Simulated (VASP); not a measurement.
# Lattice constant a of diamond and zinc-blende semiconductors: HSE06 against PBE

VASP (plane waves, PAW); cells keep the symmetry of their structure type. Static lattice, each level at its own minimum.

Here x stands for PBE a and y for HSE06 less PBE.

```
solid  PBE a (Å)  HSE06 less PBE (Å)  cut-off (eV)
-----  ---------  ------------------  ------------
C          3.574              -0.026           520
BAs        4.817              -0.046           520
BeS        4.877              -0.026           520
ZnS        5.448                   ?           520
GaAs       5.750              -0.073           520
InP        5.959              -0.059           520
CdTe       6.625              -0.062           520
```

The 6 complete rows are fitted with a straight line, y against x. With u = x - 5.3, the rows have u = -1.7260, -0.4830, -0.4230, 0.4500, 0.6590, 1.3250. Means: u -0.033000, y -0.0487. About the means, the sum of products is -0.085425 and the sum of squares of u is 5.7772; the slope is their ratio. Least squares gives y = -0.0492 - 0.01479·u. Residuals (row less fit): -0.0023, -0.0039, 0.0169, -0.0171, -0.0001, 0.0068; standard error 0.0127 (degrees of freedom: 4). The slope is -0.0148 with a standard error of 0.0053.

What does the fit predict for y at x = 5.448, and how far is the calculated value from it?

u = 0.1480, so y = -0.0492 - 0.01479 × 0.1480 = -0.0514 Å. The calculation gives -0.022 Å, 0.0294 Å above the prediction (57.6 % of the range of y in the table). The row lies between fitted rows. From the scatter of the fitted rows alone, a prediction at this place has a standard error of 0.0138 Å, so the miss is 2.1 times that.

The rows are a random draw from the solids of this series computed here; series whose standard error about the line passes 12 to 30 % of the range of y, or with no trend, aren't shown in this form.
